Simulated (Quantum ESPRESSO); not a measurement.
A user runs Quantum ESPRESSO on Zr (P6_3/mmc, 4 atoms in the cell) and asks whether the run is sound. The aim is a self-consistent single point with DFT, LDA (PZ), plane waves, GBRV 1.5 ultrasoft (LDA) pseudopotentials.

Cell that was meant: a = 3.1801 Å, b = 3.1801 Å, c = 10.2321 Å, α = 90.00°, β = 90.00°, γ = 120.00°.

Part of the input:

```fortran
 ecutrho = 320,
 occupations = 'smearing',
 smearing = 'fermi-dirac',
 degauss = 0.3,
/
&electrons
 conv_thr = 1.0d-10,
```

Output (repeated stretches shortened):

```
     Message from routine setup:
     using ibrav=0 with symmetry is DISCOURAGED, use correct ibrav instead
     G-vector sticks info
   [... lines left out ...]
        k(    2) = (   0.0000000   0.0000000   0.0776999), wk =   0.0051020
        k(    3) = (   0.0000000   0.0000000  -0.1553998), wk =   0.0025510
   [... 69 lines left out ...]

     Dense  grid:    58455 G-vectors     FFT dimensions: (  36,  36, 120)

     Smooth grid:    20573 G-vectors     FFT dimensions: (  25,  25,  80)

     Initial potential from superposition of free atoms

     starting charge      47.9928, renormalised to      48.0000

     negative rho (up, down):  2.462E-01 0.000E+00
     Self-consistent Calculation

     iteration #  1     ecut=    40.00 Ry     beta= 0.70

     Threshold (ethr) on eigenvalues was too large:
     Diagonalizing with lowered threshold

     negative rho (up, down):  2.455E-01 0.000E+00

     total energy              =    -401.33483722 Ry
     estimated scf accuracy    <       0.01075282 Ry

     iteration #  2     ecut=    40.00 Ry     beta= 0.70

     negative rho (up, down):  2.462E-01 0.000E+00

     total energy              =    -401.33681312 Ry
     estimated scf accuracy    <       0.00047569 Ry

   [... lines left out ...]
     estimated scf accuracy    <       0.00003222 Ry

   [... 5 blocks of this kind left out ...]

     iteration #  9     ecut=    40.00 Ry     beta= 0.70
     c_bands:  1 eigenvalues not converged
     c_bands:  1 eigenvalues not converged

     negative rho (up, down):  2.460E-01 0.000E+00

     total energy              =    -401.33701514 Ry
     estimated scf accuracy    <          2.8E-10 Ry

     iteration # 10     ecut=    40.00 Ry     beta= 0.70
     c_bands:  1 eigenvalues not converged

     negative rho (up, down):  2.460E-01 0.000E+00
     End of self-consistent calculation

     the Fermi energy is    15.8360 ev

!    total energy              =    -401.33701514 Ry
     estimated scf accuracy    <          1.3E-11 Ry
     smearing contrib. (-TS)   =      -5.12726429 Ry
     internal energy E=F+TS    =    -396.20975084 Ry

     convergence has been achieved in  10 iterations

     negative rho (up, down):  2.460E-01 0.000E+00

     Forces acting on atoms (cartesian axes, Ry/au):

     atom    1 type  1   force =     0.00000000    0.00000000   -0.00000000
   [... zero for the other atoms too ...]

     Total force =     0.000000     Total SCF correction =     0.000000

     negative rho (up, down):  2.460E-01 0.000E+00
          total   stress  (Ry/bohr**3)                   (kbar)     P=      157.78
   0.00093663  -0.00000000   0.00000000          137.78       -0.00        0.00
  -0.00000000   0.00093663   0.00000000           -0.00      137.78        0.00
   0.00000000   0.00000000   0.00134442            0.00        0.00      197.77

   JOB DONE.
```

Q: Is anything amiss in this input, and did it matter?

A: The run is not sound. The fault is a smearing width that is far too large. The width here, 0.3 Ry, is several electronvolts; it moves electrons far across the Fermi level or the gap, and the free energy and its derivatives carry a large smearing term. To fix it, use a width small against the gap or band features. The run converged in 10 iterations without an error; against the sound input the free energy falls by 14.1 eV/atom and the pressure goes from -2.63 to 15.78 GPa. These shifts also depend on the band count: the run kept only 29 bands for 48 electrons, too few to hold all the states that so wide a smearing fills. The full log also holds: “c_bands:  1 eigenvalues not converged” and “c_bands:  3 eigenvalues not converged”.

An input that runs soundly differs in these lines (not the only fix; some lines may just follow from the change or write a value another way):
```diff
- degauss = 0.3,
+ degauss = 0.0073499,
```

With that input, the run converged in 12 iterations: free energy E − TS -5403.8714 eV; Fermi level (on the code's own zero) 14.44 eV; pressure -2.63 GPa (DFT, LDA (PZ), plane waves, GBRV 1.5 ultrasoft (LDA) pseudopotentials).

On the sound input: the starting cell was generated: these elements placed on a structure prototype, without a prior relaxation; it need not be a known phase or ordering of this composition. Its lattice was rescaled by a random factor within 2.5 % of one.
